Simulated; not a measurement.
Input:

End structure of the (115) surface of silicon, 2 pairs of surface atoms bonded, Ge on the surface atoms and those under them, no caps (bottom of the slab: built like the top, H on every dangling bond, free):

```xyz
54
Lattice="7.7357 0.0000 0.0000 1.9339 10.0490 0.0000 0.0000 0.0000 30.5000" Properties=species:S:1:pos:R:3 pbc="T T T"
Si     0.7151     0.0401     9.7600
Si     3.1326     0.0145     9.7498
Si     3.8027     2.1857    10.4122
Si     7.8064     2.2193    10.4311
Si     2.6478     6.3728    10.8165
Si     5.0706     6.3542    10.7986
Si     5.6868     8.5456    11.4552
Si     2.0348     8.5640    11.4601
Si     1.9500     2.6937    11.7722
Si     5.7936     2.5369    11.6587
Si     5.7570     4.7957    12.4551
Si     1.9783     4.8987    12.5478
Si     3.8652     8.9729    12.8889
Si     7.7258     8.8994    12.6704
Si     5.8015     1.0859    13.5312
Si     1.9331     1.1656    13.5862
Si     3.9001     5.1917    13.8698
Si     7.7076     5.2264    13.7784
Si     7.7298     7.4529    14.5775
Si     3.8744     7.4279    14.6574
Si     3.8679     1.4887    14.8792
Si     7.7357     1.4887    14.8792
Si     7.7357     3.7219    15.6687
Si     3.8679     3.7219    15.6687
Si     5.8018     7.8159    15.9319
Si     1.9339     7.8159    15.9319
Si     0.0000     0.0000    16.7214
Si     3.8679     0.0000    16.7214
Si     5.8045     4.0930    17.0093
Si     1.9340     4.1279    16.9617
Si     1.9081     6.3579    17.7621
Si     5.7756     6.3118    17.7989
Si     5.8228     0.4151    18.0413
Si     1.9193     0.3707    18.0000
Si     1.9510     2.5854    18.7331
Si     5.7903     2.6232    18.8759
Ge     7.6937     6.7933    19.1788
Ge     3.8220     6.5795    19.2074
Ge     3.8545     8.9806    19.9581
Ge     7.9438     9.1233    20.0665
Ge     7.7754     2.8461    20.2399
Ge     3.8034     2.9266    20.2278
Ge     3.4490     5.2457    21.3779
Ge     8.7806     5.0614    20.5857
Ge     2.0217     8.8210    21.7920
Ge     5.8353     9.9070    21.0972
Ge     3.3365     1.7516    22.5516
Ge     0.9914     1.0691    21.7191
H      2.1099     9.7087     8.4095
H      5.5887     9.6784     8.3942
H      3.8010     3.1153     9.2277
H      7.8070     3.1499     9.2481
H      2.1112     5.9834     9.4671
H      5.5682     6.0126     9.4216
```

Slab: 54 atoms, 14.1 Å thick at the start with caps and adatoms; k 4x3x1, smearing 0.025 eV, dipole-corrected; 8 atoms held, the rest relaxed; no symmetry held; no spin, no spin-orbit, no U. It is one candidate, not shown to be the stable structure of the face.

Task: What is the computed gap of the slab on its k-mesh (PBE)?

Result: 0.38 eV

Task: What is the computed highest filled level below the top vacuum level (PBE)?

Result: 4.59 eV
